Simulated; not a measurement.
V_Al+O_N+O_N+O_N (wurtzite AlN host)

The numbers are results of PBE, PAW (plane waves to 420 eV), not measurements. The supercell holds 96 host sites (3×2×2 repeats of a cell of 8 atoms), with a 2×2×2 shifted k-point sampling for the final energies. Sites at the start: the Al site; N 1.90 Å away; N 1.90 Å away; N 1.91 Å away, along c. Energies of charged states are corrected for periodic images (point charge plus alignment at distant sites). Dielectric constants: PBE linear response of the host. Host gap at this level: 4.03 eV. A cell of this size leaves errors of a few tenths of an eV. Levels are measured in PBE's own, too narrow, gap. Spin–orbit coupling is left out. Each state is the lowest found from its start.

Formation energies E_f are given with the Fermi level at the valence-band maximum. Chemical conditions: Al-rich (Δμ(Al) = 0.00 eV, Δμ(N) = -2.74 eV, Δμ(O) = -4.96 eV, bounded by corundum; only phases computed here count, gases as isolated molecules at 0 K); N-rich (Δμ(Al) = -2.74 eV, Δμ(N) = 0.00 eV, Δμ(O) = -3.14 eV, bounded by corundum; only phases computed here count, gases as isolated molecules at 0 K). Reference phases: Al: fcc Al, N: N2 molecule in a box, O: O2 molecule in a box.

The name describes the start; the neighbours show where the atoms ended.

Charges with a result: +1, 0, −1. Others weren't obtained, and one of them could lie lower, also by skipping a charge.

| charge | moment (μB) | largest move off a lattice site (Å) | neighbours of the last O atom of the defect at the end (Å) | image correction with alignment (eV) | E_f, Al-rich (eV) | E_f, N-rich (eV) | above the lowest spin state (eV) |
|---|---|---|---|---|---|---|---|
| +1 | 1.0 | 0.26 | Al 1.85, Al 1.85, Al 1.85, Al 2.89, N 2.92, N 2.92, N 2.93 | 0.01 | 0.75 | 0.75 | 0.00 |
| +1 | 1.0 | 0.26 | Al 1.85, Al 1.85, Al 1.85, Al 2.89, N 2.92, N 2.92, N 2.93 | 0.01 | 0.75 | 0.75 | 0.00 |
| 0† | not spin-polarised | 0.27 | Al 1.84, Al 1.84, Al 1.85, Al 2.88, N 2.89, N 2.91, N 2.91 | 0.07 | 1.39 | 1.39 | 0.00 |
| 0† | 0.0 | 0.27 | Al 1.84, Al 1.84, Al 1.85, Al 2.88, N 2.89, N 2.91, N 2.91 | 0.07 | 1.39 | 1.39 | 0.00 |
| −1* | fractional | 0.28 | Al 1.84, Al 1.84, Al 1.85, Al 2.87, N 2.89, N 2.91, N 2.91 | – | – | – | 0.00 |
| −1* | fractional | 0.28 | Al 1.84, Al 1.84, Al 1.85, Al 2.87, N 2.89, N 2.91, N 2.91 | – | – | – | 0.00 |

* At this level the carrier isn't localised at the defect: at charge −1 electrons occupy the conduction band. Such a state is shallow or no state of the defect, and this cell gives it no level.

† Not settled in this cell, so no level is given: charge 0: a correction for the charge's moments that the other states lack.

Starting moments that weren't kept: charge +1 began with 3 μB and ended with 1.0; charge 0 began with 2 μB and ended with 0.0; charge −1 began with 3 μB and ended with 0.8.

Flagged in the runs: a host whose relaxation on this sampling wasn't shown to rest.

All states together cost roughly 2.8 core-hours.
